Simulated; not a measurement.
Base system: NiSi₂ (space group Fm-3m, No. 225; a = 5.445 Å; not spin-polarised; relaxed with 0.1 eV smearing). Axes: x, y, z lie along the cube axes.

Method: PBE/PAW, no spin-orbit coupling, earlier PAW set.

Before the change:

* **Shortest interatomic distance**: 4.456 bohr

Perturbation: biaxial strain −3.61 %, plane normal [110], relaxed out of plane (Cartesian); in-plane vectors clamped, the third vector and the atoms free.

Task: Predict the new out-of-plane strain, shortest interatomic distance and energy relative to the base.

Result: The out-of-plane strain amounts to +4.07 %; the shortest interatomic distance decreases by 0.107 bohr to 4.349 bohr; the energy grows by 25 meV/atom.

Stability against distortions was not tested. Starting moments died away, wholly or in part, for the base; another magnetic solution may exist. The final runs are not spin-polarised.
